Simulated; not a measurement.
Band offset of SrTiO3/PbTiO3 (001) on LaAlO3 by the potential line-up, from a (001) superlattice of 4 unit cells of SrTiO3 and 4 of PbTiO3 (both in the cubic perovskite type), in-plane lattice that of LaAlO3 strained by +2 %; the cell holds Sr4O24Ti8Pb4 (PbTiO3 held in this type, which need not be the stable form; untilted and non-polar, as the cell's symmetry holds it, where a distortion can lie lower). Offsets are the edge of PbTiO3 less that of SrTiO3.

All values below come from PBE (plane waves to 420 eV, PAW). No spin–orbit coupling; the runs are not spin-polarised; with elements this heavy it can move edges by tenths of an eV. Its k-point mesh 6×6×1, Fermi–Dirac width 0.01 eV.

```csv
quantity (eV),SrTiO3,PbTiO3
valence edge over the bulk's mean potential (PBE),6.045,5.375
conduction edge over the same (PBE),7.877,6.911
```

In the superlattice the mean electrostatic potential energy in PbTiO3 lies +0.989 eV against that in SrTiO3 (PBE).

Task: Work out the offsets.

Result: Valence: 5.375 − (6.045) + (+0.989) = +0.319 eV. Conduction: 6.911 − (7.877) + (+0.989) = +0.023 eV.
